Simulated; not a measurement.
How the smallest direct gap on the k points sampled of In₂O₃ (model structure, started from the Nb2Se3 type, P3m1, No. 156, 5 atoms in the cell) moves with the method

No measured value is used here.

Unless a cell is named, each level is at its own relaxed cell (LDA 13.14, r²SCAN 23.54, r²SCAN+rVV10 13.47 Å³/atom). The structure is layered, and in the r²SCAN relaxation the layers drifted apart (c is 12.76 Å, against 7.24 Å in LDA and 7.32 Å in r²SCAN+rVV10). The r²SCAN gap is thus that of nearly separate layers, and the levels differ in structure as well as in functional.

Task: Put these levels in order of the smallest direct gap on the k points sampled that they give for In₂O₃ (model structure, started from the Nb2Se3 type, P3m1, No. 156, 5 atoms in the cell), smallest first: LDA, r²SCAN, r²SCAN+rVV10.

Result: LDA (0.24 eV), r²SCAN+rVV10 (0.61 eV), r²SCAN (1.46 eV)

At these levels the smallest gap is indirect and lower: LDA 0.17, r²SCAN 1.37, r²SCAN+rVV10 0.56 eV. Computed values are for a static lattice. Spin–orbit coupling is included only where a level's name says +SOC; with heavier elements it mostly lowers gaps and can invert bands.  Each level is taken at its own relaxed cell. Cutoffs differ between the levels. The program's density-functional and Hartree–Fock values are scalar-relativistic unless marked +SOC, with PAW data made under PBE.

A model structure was made by putting elements into a prototype or built by hand; it is no filed structure, need not be a known phase, and can be a saddle point held by its symmetry.
